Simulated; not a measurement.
The starting structures come from a database of crystals and need not be the phases stable at ambient conditions.

## Exchange in CrAgO2 (R-3m, 8 atoms a cell, 12.0 Å³ an atom, collinear order in a doubled cell, at the wavevector that the first run's couplings favour, U_eff Cr 3.7 eV)

These are PBEsol+U (plane waves, PAW) values and carry that method's errors.

Cell vectors (Å): (-2.993, 0.000, 0.000); (-1.496, -2.592, 0.000); (1.496, -0.864, 12.372).

Couplings at constrained moments on a 10×10×10 mesh, U_eff Cr 3.70 eV. Fermi-Dirac width 0.05 eV. Tables hold the largest couplings alone.

J is given for unit vectors with both (i,j) and (j,i) in the sum; positive is ferromagnetic.

Imposed reference state: antiferromagnetic (compensated), moments Cr1 2.49, Cr5 -2.49 μB.

| site | partner | distance (Å) | neighbours | J (meV) |
|---|---|---|---|---|
| Cr1 | Cr1 | 2.99 | 6 | 1.69 |
| Cr5 | Cr5 | 2.99 | 6 | 1.69 |
| Cr1 | Cr1 | 5.18 | 6 | 0.09 |
| Cr5 | Cr5 | 5.18 | 6 | 0.09 |
| Cr1 | Cr1 | 5.99 | 6 | -0.16 |
| Cr5 | Cr5 | 5.99 | 6 | -0.16 |
| Cr1 | Cr5 | 6.42 | 6 | -0.15 |
| Cr1 | Cr5 | 7.09 | 6 | -0.06 |
| Cr1 | Cr5 | 7.69 | 12 | -0.05 |

### Question
What follows for the magnetic order?

### Answer
The imposed order is stable against small rotations, though it was not shown to be the lowest; its couplings give 59 K (Tyablikov) and 89 K (mean field) for classical moments.
